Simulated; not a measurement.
A 95-atom cell of Hf on the Al site + N vacancy in wurtzite AlN, charge −1, off equilibrium (a step of a relaxation). Method: PBE, PAW (plane waves to 420 eV). 2×2×2 shifted k-points, spin-polarised from a moment of 1 μB. The relaxation began from the geometry relaxed at the charge before, with small random moves.

```
95
Lattice="9.391 0.000 0.000 0.000 10.844 0.000 0.000 0.000 10.036" Properties=species:S:1:pos:R:3 pbc="T T T"
Hf     0.013     2.032     4.823
Al    -0.072     3.606     2.564
Al     1.595     0.898     2.458
Al     1.493     4.415     5.049
N     -0.003     1.785     1.900
N      1.668     0.837     4.355
N      1.528     4.519     1.894
Al    -0.004     1.827    10.001
Al     0.021     3.649     7.466
Al     1.569     0.907     7.526
Al     1.551     4.531    10.015
N      0.000     1.821     6.973
N     -0.006     3.629     9.404
N      1.569     0.907     9.429
N      1.624     4.572     7.008
Al     0.004     7.194     5.007
Al    -0.007     9.040     2.502
Al     1.552     6.303     2.511
Al     1.568     9.909     5.006
N     -0.008     7.233     1.909
N     -0.001     9.014     4.417
N      1.562     6.282     4.428
N      1.564     9.924     1.892
Al    -0.006     7.239    10.033
Al    -0.004     9.044     7.511
Al     1.580     6.350     7.536
Al     1.562     9.937    10.022
N      0.006     7.239     6.924
N     -0.004     9.045     9.424
N      1.563     6.353     9.451
N      1.568     9.947     6.922
Al     3.147     1.843     5.013
Al     3.103     3.622     2.505
Al     4.689     0.908     2.506
Al     4.687     4.539     5.024
N      3.135     1.817     1.889
N      3.174     3.635     4.426
N      4.682     0.896     4.415
N      4.685     4.516     1.907
Al     3.137     1.816    10.023
Al     3.145     3.637     7.542
Al     4.688     0.908     7.515
Al     4.700     4.523    10.031
N      3.140     1.817     6.927
N      3.135     3.619     9.452
N      4.695     0.904     9.422
N      4.704     4.531     6.936
Al     3.116     7.202     5.011
Al     3.125     9.028     2.507
Al     4.688     6.317     2.504
Al     4.689     9.933     5.004
N      3.121     7.222     1.917
N      3.130     9.011     4.420
N      4.696     6.334     4.417
N      4.686     9.943     1.910
Al     3.126     7.234    10.041
Al     3.135     9.043     7.516
Al     4.697     6.332     7.525
Al     4.694     9.944    10.030
N      3.140     7.247     6.928
N      3.133     9.043     9.433
N      4.693     6.334     9.439
N      4.698     9.946     6.920
Al     6.216     1.821     5.002
Al     6.262     3.626     2.522
Al     7.783     0.907     2.475
Al     7.898     4.435     4.945
N      6.234     1.816     1.882
N      6.218     3.626     4.415
N      7.697     0.830     4.366
N      7.792     4.543     1.843
Al     6.253     1.821    10.021
Al     6.265     3.623     7.504
Al     7.820     0.913     7.515
Al     7.819     4.534     9.999
N      6.263     1.814     6.909
N      6.254     3.618     9.412
N      7.817     0.907     9.425
N      7.817     4.536     6.908
Al     6.268     7.206     5.005
Al     6.255     9.035     2.503
Al     7.818     6.323     2.489
Al     7.806     9.925     5.008
N      6.251     7.234     1.903
N      6.252     9.012     4.416
N      7.827     6.286     4.408
N      7.817     9.934     1.894
Al     6.261     7.232    10.027
Al     6.258     9.036     7.515
Al     7.826     6.327     7.500
Al     7.822     9.945    10.021
N      6.259     7.236     6.921
N      6.255     9.042     9.432
N      7.824     6.345     9.414
N      7.821     9.941     6.920
```

Which atoms (counted from 1) feel the largest forces, and how much energy is released by the end of this relaxation?


| atom | Fx | Fy | Fz | size (eV/Å) |
|---|---|---|---|---|
| N5 | 0.01 | -0.41 | -0.14 | 0.44 |
| Al9 | 0.03 | 0.10 | -0.38 | 0.39 |
| N79 | -0.23 | 0.03 | 0.31 | 0.38 |
| Al4 | 0.10 | 0.21 | 0.30 | 0.38 |
| Hf1 | -0.13 | -0.31 | 0.12 | 0.35 |
Relaxation lowers the energy by 0.10 eV.
